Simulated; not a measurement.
Worked example: self-consistent single point of Cs2TlInCl6 (P1, 10 atoms in the cell) in the unnamed code.

Level of theory: HSE06, default PAW files made with PBE (plane waves; the unnamed code).

```xyz
10
Lattice="0.0000 5.6282 5.6282 5.6282 0.0000 5.6282 5.6282 5.6282 0.0000" Properties=species:S:1:pos:R:3 pbc="T T T"
Cs     8.5461     8.5451     8.4204
Cs     2.6969     2.7805     2.7295
Tl     5.6028     5.6056     5.7297
In     0.0695    -0.0305    -0.0342
Cl     2.5119     5.6193     5.6837
Cl     8.6627     5.6057     5.5263
Cl     5.5914     2.6004     5.5450
Cl     5.6193     8.7665     5.6207
Cl     5.6585     5.5369     2.6323
Cl     5.6943     5.6241     8.8001
```

Reference input (self-consistent single point, DFT, HSE06, plane waves, default PAW files made with PBE): basis.ecutwfc = 420 eV; kpoints.mp_grid.grid = 2 2 2; hamiltonian.xc = hse06; hamiltonian.pseudopotentials = {kind: paw} (the program's default PAW files); scf.occupations.method = fermi_dirac; scf.occupations.width = 0.02 eV. This run's input differs from it in these lines:

Unnamed-code input:
```diff
@@ -17,3 +17,3 @@
 basis:
-  ecutwfc: 420.0
+  ecutwfc: 250.0
 kpoints:
```

Log, with long lists cut:

```
   [... inner SCF lines left out ...]
SCF 1 stopped early in 4 iterations: F = -34873.226016 eV  dr2 = 2.11e-4
Functional: x = pbe(κ = 0.804, μ = 0.2195149727645171) + 0.25 (exact − pbe) at short range (hse, ω = 0.20786987370883472 Å⁻¹), c = pbe(β = 0.06672455060314922); HSE06 as pw.x's `hse` composes it (authors' and Libxc's form: `xc: wpbeh`)
Exchange kernel: α = 0.2500, screened, ω = 0.2079 Å⁻¹, Wigner–Seitz truncation, v(0) = 1026.1644 eV·Å³, q-mesh 2×2×2, nearest image of the exchange supercell L = 15.92 Å, pair-density grid 30×30×30, without the augmentation charges, whose exchange [...]
   [... lines left out ...]
hybrid outer 2: dexx = +4.305e-7 eV, tail = 1.17e-8 eV, Δε = 3.84e-3 eV (about 7.83e-5 eV left of the loop's levels), ΔF = 1.43e-2 eV/Å (tail 1.32e-3)
Exchange kernel: α = 0.2500, screened, ω = 0.2079 Å⁻¹, Wigner–Seitz truncation, v(0) = 1026.1644 eV·Å³, q-mesh 2×2×2, nearest image of the exchange supercell L = 15.92 Å, pair-density grid 30×30×30, without the augmentation charges, whose exchange [...]
SCF 4 converged in 2 iterations: F = -34895.057718 eV  dr2 = 2.15e-10
hybrid outer 3: dexx = +1.884e-10 eV, tail = 5.30e-10 eV, Δε = 3.05e-5 eV (about 8.46e-6 eV left of the loop's levels), ΔF = 2.03e-4 eV/Å (tail 1.57e-4)
hybrid SCF converged: 3 outer / 12 inner (+4 warm-up), last move |dexx| = 1.88e-10 eV, tail = 5.30e-10 eV
Stability not checked (fock_operator)
Free energy (F): -34895.057718 eV
Frozen-core exchange: fock
Internal energy: -34895.057718 eV  (E = F + TS)
E sigma→0 (E₀):  -34895.057718 eV
Fermi energy:    3.444251 eV
--- Forces (eV/Å), atoms counted from 1 ---
  atom   1  Cs    -0.05474670    -0.01492914     0.01925263
  atom   2  Cs     0.05081879     0.00428761     0.03686942
  atom   3  Tl     0.12058879     0.05072702    -0.17173198
  atom   4  In    -0.81993169     0.48012041     0.88783042
   [... lines left out ...]
  atom  10  Cl     0.00254251     0.01553992    -0.64427575
--- Stress (GPa, compression-positive) ---
       -0.156403       0.051214      -0.065933
        0.051214      -0.207424       0.072025
       -0.065933       0.072025      -0.021437
  P = ⅓ Tr σ = -0.1284 GPa (-1.284 kbar)
  The stress holds the Pulay correction. Without it, at fixed plane waves, as pw.x and ABINIT print it: P = -6.7487 GPa
```

The run converged, with 16 iterations in all over 4 SCF loops. Against the reference run the free energy goes up by 203 meV/atom, the pressure hardly changes (-0.16 to -0.13 GPa), the largest force goes from 1.331 to 1.300 eV/Å and the gap on the mesh hardly changes (3.469 to 3.477 eV).

The starting cell comes from a database of computed structures (which also holds hypothetical and non-ambient phases and stackings), without a prior relaxation at this level. Its atoms were displaced at random from the sites of space group no. 225. Spin-orbit coupling is off. Forces in this geometry exceed 1 eV/Å. The unnamed code's pressure includes its estimate of the finite-basis (Pulay) stress. Without the estimate this run gives -6.75 GPa. The cutoff lies below the one recommended for these files.

Cost on one core of a shared machine: roughly 3 min.
